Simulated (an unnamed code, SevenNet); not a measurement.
Equilibrium volume per atom of MoPt2 (Immm, No. 71) at several levels of theory

No measured value is used here.

```tsv
level (code)	value (Å³/atom)
SevenNet-0 (SevenNet)	15.49
LDA (unnamed code)	14.61
PBE (unnamed code)	15.39
PBEsol (unnamed code)	14.87
PBE-D3(BJ) (unnamed code)	14.94
r²SCAN-D4 (unnamed code)	15.00
r²SCAN+rVV10 (unnamed code)	14.97
```

Density-functional levels without +SOC have no spin–orbit coupling. SevenNet-0, LDA, PBE, PBEsol, PBE-D3(BJ), r²SCAN-D4, r²SCAN+rVV10: the relaxation could not lower the start's symmetry, so the cell can be a saddle point above a distorted one. Cutoffs differ between the levels. The unnamed code's density-functional and Hartree–Fock values are scalar-relativistic unless marked +SOC, with PAW data made under PBE.

Machine-learned potentials (SevenNet-0) are trained on DFT data, which may include these solids.

The unnamed code is an electronic-structure program.
